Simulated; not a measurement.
Start from ZrN in the rock salt structure (space group Fm-3m, No. 225; a = 4.596 Å; relaxed with 0.1 eV smearing). Axes: x, y, z lie along the cube axes.

(Cell as relaxed with PBE.)

Levels (PAW, earlier PAW set): PBE (420 eV, without spin-orbit coupling); PBEsol (420 eV, without spin-orbit coupling).

Each level relaxes its own structure.

```tsv
base	PBE	PBEsol
volume per atom	12.13 Å³	11.80 Å³
lattice parameter a	459.6 pm	455.3 pm
band gap	zero	zero
```

Perturbation: strain tensor (xx, yy, zz, yz, xz, xy) = (−0.88, +1.76, −0.38, +0.76, +0.37, −1.01) %; the atoms relax in the strained cell.

```csv
quantity,PBE,PBEsol
energy relative to the base (free energy F),+9.2 meV/atom,+9.8 meV/atom
"stress (xx, yy, zz, yz, xz, xy; compression positive)","(3.4, -7.0, 1.2, -1.8, -0.9, 2.4) GPa","(3.9, -7.9, 1.4, -1.8, -0.9, 2.5) GPa"
shortest interatomic distance,227.8 pm,225.7 pm
```

PBE's energy relative to the base lies 0.6 meV/atom below PBEsol's; PBE's shortest interatomic distance lies 2.1 pm above PBEsol's (0.9 %). Neither level is exact; PBEsol is the comparison here, not a measurement.

Stability against distortions was not tested. All final runs are without spin polarisation. An odd electron count without spin: ZrN.
